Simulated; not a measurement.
Start from HfS2 in the CdI2 type structure (space group P-3m1, No. 164; a = 3.5475 Å, c = 5.5768 Å; layered, stacked along the Cartesian z axis).

One thing is altered: Zr takes the place of Hf on all its sites, then cell and atoms are relaxed.

Levels (PAW): PBEsol-D3(BJ) (420 eV, no spin-orbit coupling); HSE06+SOC (420 eV, noncollinear with spin-orbit coupling).

The geometry is relaxed with PBEsol-D3(BJ).

* **PBEsol-D3(BJ) lowest conduction level above the VBM at special points**: L 0.29 eV; M 0.53 eV; A 1.14 eV; Γ 1.22 eV
* **PBEsol-D3(BJ) valence-band top at Γ**: 0.00, -0.35, -0.35 eV

With HSE06+SOC at the same geometry, the lowest conduction level above the VBM at special points changes from L 0.29 eV; M 0.53 eV; A 1.14 eV; Γ 1.22 eV to L 1.08 eV; M 1.29 eV; A 2.01 eV; Γ 2.09 eV; the valence-band top at Γ (three highest Kramers pairs, from the VBM) becomes 0.00, -0.36, -0.47 eV (PBEsol-D3(BJ): 0.00, -0.35, -0.35 eV).

Single points use the geometry relaxed with PBEsol-D3(BJ). HSE06 was sampled on its mesh, a few special points and the semilocal edge points, so its gap is an upper bound. Differences between runs with and without spin-orbit coupling are approximate. The levels and masses belong to the bands next to the band gap. Stability against distortions was not tested.
